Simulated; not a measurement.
We consider antifluorite K2S, described by r²SCAN0 (plane waves, PAW).

Settings: plane-wave cutoff 520 eV, 6×6×6 k mesh, Fermi–Dirac smearing 0.01 eV, scalar-relativistic PAW data made under PBE.

Pressure at four volumes; x = ln(V/33.648 Å³). One pressure is withheld.

```csv
V (Å³/atom),x,P (GPa)
31.966,-0.0513,?
33.073,-0.0172,0.359
33.648,0.0000,-0.013
35.330,0.0488,-0.923
```

Question: Pass a parabola P(x) through the three rows shown, estimate the bulk modulus and its pressure derivative near zero pressure, and predict the withheld pressure.

Answer: Slopes between the rows: (-0.013 − (0.359))/(0.0000 − (-0.0172)) = -21.63 and (-0.923 − (-0.013))/(0.0488 − (0.0000)) = -18.65 GPa. Their difference over the span 0.0660 is c = 2.98/0.0660 = 45.2 GPa, so P(x) = 0.359 + (-21.63)(x − (-0.0172)) + 45.2 (x − (-0.0172))(x − (0.0000)). At the middle row B = −dP/dx = −[-21.63 + 45.2 × 0.0172] = 20.9 GPa, and B′ = dB/dP = 2c/B = 4.3. At x = -0.0513 the parabola gives 1.176 GPa; the run gives 1.180 GPa. The Birch–Murnaghan fit to the energies at all volumes has B0 = 20.8 GPa and B′ = 4.4.

The program is a quantum-chemistry and plane-wave code.
